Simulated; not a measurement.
System: LiAlO₂ (R-3m, No. 166, 4 atoms in the cell; start mp-8001; another space group than a measured phase of this formula). Method: LDA (PAW).

Run with plane-wave cutoff 520 eV, 14×14×14 k mesh, Fermi–Dirac smearing 0.01 eV, scalar-relativistic PAW data made under PBE.

Cell (relaxed at this level):

AlLiO2 is modelled in the trigonal space group R-3m, hexagonal axes (No. 166), Pearson symbol hR4. Lattice parameters: a = b = 2.7718 Å, c = 13.9399 Å, α = β = 90.00°, γ = 120.00°. Li on 3a sees 6 O at 2.068 Å (octahedral). Al on 3b sees 6 O at 1.894 Å (octahedral). O on 6c is surrounded by 3 Al at 1.894 Å and 3 Li at 2.068 Å (octahedral). (Neighbours: up to the widest gap in distance over summed covalent radii, below 1.35, at either atom; cation-cation and far metal-metal contacts left out.)
(The calculation used a cell of 4 atoms; values per cell refer to that cell.)

Q: Give the computed band gap and smallest direct gap on the k points sampled.

A: 
- band gap: 6.85 eV (indirect)
- smallest direct gap on the k points sampled: 7.00 eV

The result took around 12 core-seconds (rough).

A start named mp-… is a Materials Project structure, which need not be a measured phase.

The program is an electronic-structure code.
